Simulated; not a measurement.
Starting geometry of a relaxation of a model of amorphous In₉Ga₉Zn₉O₃₈Si, as a machine-learned potential (CHGNet) left it. It is a model cell: composition and starting density were chosen by hand, and all elements were melted together.

```xyz
66
Lattice="9.4298 0.0000 0.0000 0.0000 9.4298 0.0000 0.0000 0.0000 9.4298" Properties=species:S:1:pos:R:3 pbc="T T T"
In     6.1812     5.8835     5.7579
In     2.1864     8.7726     3.4698
In     0.6037     4.6891     8.6417
In     4.1447     8.6815     6.6278
In     2.9221     5.5583     4.6741
In     7.3811     2.1485     2.9307
In     1.1052     7.6528     7.0933
In     1.5401     3.0430     2.5107
In     5.7141     8.8017     2.4122
Ga     8.2611     7.9890     4.2437
Ga     9.1276     1.4811     7.8927
Ga     8.9920     4.6219     5.3430
Ga     2.6868     6.2449     1.0800
Ga     2.8721     2.5109     6.9467
Ga     7.2466     3.8967     0.0421
Ga     0.4996     1.4042     4.9854
Ga     7.3871     8.8121     7.3139
Ga     3.9996     3.1782     0.5159
Zn     3.4423     5.2321     7.7695
Zn     6.7089     2.5582     5.8739
Zn     9.0875     0.1246     1.3818
Zn     5.5086     5.1017     2.4114
Zn     5.8681     1.1481     9.0576
Zn     4.1173     1.7939     4.1418
Zn     8.0007     6.7470     1.0123
Zn     0.3768     5.9009     2.8560
Zn     5.2772     6.9944     9.1936
O      8.8358     2.9281     8.9671
O      6.9996     0.6715     1.1888
O      6.1727     6.9712     1.5383
O      7.3755     4.3607     6.3901
O      5.8117     2.6785     4.2086
O      3.7863     7.9691     0.8210
O      9.3300     1.8338     2.2533
O      4.8308     6.5529     7.2979
O      7.4397     1.2425     7.0972
O      2.0106     6.3664     8.7001
O      5.7509     8.7990     8.1796
O      1.1524     4.4708     4.1494
O      7.1929     9.4267     3.8091
O      2.6596     7.5566     5.5919
O      1.1664     4.8754     1.3169
O      7.0609     4.0340     1.8877
O      1.7050     9.4024     1.3197
O      9.0137     7.7513     2.2703
O      2.0856     1.4957     4.0324
O      7.4281     7.6134     5.9888
O      4.2115     9.2272     3.7472
O      3.3951     4.1280     6.1444
O      3.6266     3.1202     2.3399
O      2.2942     6.7415     2.8733
O      2.5420     9.0184     8.0870
O      5.6547     3.0939     8.9323
O      0.5840     5.5618     6.6611
O      9.0814     8.9692     8.2192
O      4.9361     5.8424     4.1058
O      8.2973     6.0269     4.1632
O      4.1433     1.3414     6.3063
O      1.1050     1.8247     6.7381
O      8.6302     2.6862     4.8034
O      0.3964     8.9076     4.9521
O      8.0401     5.5427     9.0054
O      4.2282     5.2151     0.6827
O      3.9414     1.1560     0.3014
O      2.6133     3.4150     8.6051
Si     2.9423     9.2856     0.2470
```

All values below come from PBE, scalar-relativistic without spin-orbit coupling (plane waves to 420 eV, PAW). Sampling: the zone centre alone; Fermi-Dirac width 0.02 eV; no spin polarisation. The cell may change its volume and shape.

Neighbours within In-In 3.12 Å, In-Ga 2.90 Å, In-Zn 2.90 Å, In-O 2.58 Å, In-Si 2.78 Å, Ga-Ga 2.68 Å, Ga-Zn 2.68 Å, Ga-O 2.26 Å, Ga-Si 2.56 Å, Zn-Zn 2.68 Å, Zn-O 2.48 Å, Zn-Si 2.56 Å, O-O 1.58 Å, O-Si 2.12 Å, Si-Si 2.60 Å count as bonded. Two cations that share two anions don't count as bonded, nor two that share one unless they lie closer than In-In 3.04 Å, In-Ga 2.82 Å, In-Zn 2.82 Å, In-Si 2.71 Å, Ga-Ga 2.61 Å, Ga-Zn 2.61 Å, Ga-Si 2.49 Å, Zn-Zn 2.61 Å, Zn-Si 2.49 Å, Si-Si 2.38 Å.

Task: What does the relaxation do?

Result: The energy falls by 15 meV/atom in 26 steps, and the largest force component goes from 0.31 to 0.024 eV/Å. Self-consistency was reached. The volume changes by +5.0 %, to 880.6 Å³ (the energy change holds a step of up to some meV/atom where a fresh plane-wave basis is taken at the new cell). Stress components of up to 0.1 GPa stay. Mean coordination at one set of cut-offs (metal atoms count anions alone where O, N, F or Cl are present): In 5.11 to 5.00, Ga 4.44 to 4.44, Zn 4.33 to 4.22, O 3.39 to 3.34, Si 4.00 to 4.00.

Task: Which 6 atoms move most, and how (Å, apart from the cell's own change and a common shift)?

Result: 
```tsv
atom	dx	dy	dz
Zn22	-0.18	-0.87	0.61
O63	-0.14	0.06	-0.51
O61	0.04	0.15	-0.37
Zn24	0.12	-0.24	0.28
O50	0.12	0.28	-0.22
O62	0.10	-0.21	0.26
```
